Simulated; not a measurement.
# KCl, thickness series

The parent structure is KCl in the rock salt structure (space group Fm-3m, No. 225; a = 6.244 Å). Axes: x, y, z lie along the cube axes.

Free-standing slabs (2 atom(s) a layer) normal to the z axis with 15 Å of vacuum; in-plane cell held at bulk.

Calculations: Kohn–Sham DFT with the PBEsol functional, run with PAW and 420 eV plane waves, spin-orbit coupling left out.

```tsv
change	band gap	thickness between the outermost nuclei	gap character
base	5.10 eV	–	–
1 layer	4.81 eV	–	indirect, M → Γ
2 layers	5.01 eV	3.13 Å	direct at Γ
3 layers	?	6.26 Å	direct at Γ
4 layers	5.02 eV	9.37 Å	direct at Γ
5 layers	5.03 eV	12.49 Å	direct at Γ
6 layers	5.03 eV	15.62 Å	direct at Γ
7 layers	5.04 eV	18.74 Å	direct at Γ
```

What belongs in the blanks?


- 3 layers, band gap: 5.00 eV

No phonon test of stability was made. k-point labels follow each cell's own Brillouin zone.
